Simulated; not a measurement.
Consider AlCr$_{2}$C (space group P6_3/mmc, No. 194; non-magnetic).

```yaml
crystal:
  lattice:
    - [2.84033, 0.00000, 0.00000]
    - [-1.42017, 2.45980, 0.00000]
    - [0.00000, 0.00000, 12.70477]
  atoms:
    - { symbol: Al, position: [0.33333, 0.66667, 0.75000] }
    - { symbol: Al, position: [0.66667, 0.33333, 0.25000] }
    - { symbol: Cr, position: [0.33333, 0.66667, 0.08428] }
    - { symbol: Cr, position: [0.66667, 0.33333, 0.58428] }
    - { symbol: Cr, position: [0.66667, 0.33333, 0.91572] }
    - { symbol: Cr, position: [0.33333, 0.66667, 0.41572] }
    - { symbol: C, position: [0.00000, 0.00000, 0.00000] }
    - { symbol: C, position: [0.00000, 0.00000, 0.50000] }
```

Cartesian axes are those of the cell as printed.

The values are results of plane-wave PAW DFT at the PBE level (unnamed code 420 eV), scalar-relativistic without spin-orbit coupling, not measurements.

Base values:

| Quantity | Value |
|---|---|
| Band gap | zero |
| Pressure | 0.0 GPa |

Perturbation: strain tensor (xx, yy, zz, yz, xz, xy) = (−1.13, −0.06, −0.34, −0.08, −1.43, −1.06) %, atoms relaxed at fixed cell.

Problem. What does the calculation give for the energy relative to the base, largest internal atomic displacement, band gap and pressure after the change?

Solution. The energy grows by 8.6 meV/atom; the largest internal atomic displacement amounts to 0.024 Å; the band gap is still zero; the pressure (mean of the normal stresses, compression positive) goes from zero to 3.3 GPa.

Without a gap, meshes like the base's 19×19×4 leave anisotropic stresses uncertain by several tenths of a GPa, and small strain energies with them. Stability against distortions was not tested. Seeded moments were not kept for the base. The final runs are not spin-polarised.
